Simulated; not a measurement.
We consider Bi4Te3 (R-3m, No. 166, 7 atoms in the cell; start COD 9011203), described by r²SCAN+rVV10 (plane waves, PAW).

Settings: plane-wave cutoff 560 eV, 10×10×10 k mesh, Fermi–Dirac smearing 0.01 eV, scalar-relativistic PAW data made under PBE.

Cell (relaxed at this level):

```xyz
7
Lattice="2.2239 1.2840 14.2446 -2.2239 1.2840 14.2446 0.0000 -2.5680 14.2446" Properties=species:S:1:pos:R:3 pbc="T T T"
Bi     0.0000     0.0000    30.4910
Bi     0.0000     0.0000    12.2428
Bi     0.0000     0.0000     6.3013
Bi     0.0000     0.0000    36.4325
Te     0.0000     0.0000     0.0000
Te     0.0000     0.0000    17.9418
Te     0.0000     0.0000    24.7920
```

Problem. Estimate the band gap (the smallest found on the k mesh and the symmetry lines) and Γ–Γ gap that the calculation returns.

Solution. 
* **band gap**: 0.04 eV
* **Γ–Γ gap**: 0.72 eV

Note: the relaxation could not lower the start's symmetry, so a distorted cell can lie lower.

The gap of 0.04 eV is an upper bound: the bands may come closer or touch between the sampled k-points, so it does not show that the crystal is an insulator at this level. Spin–orbit coupling is not included; it is strong in Bi and can change both gaps by more than 0.04 eV.

Computing time: about 2.0 core-minutes (a rough figure).

The program is a code for electronic structure.
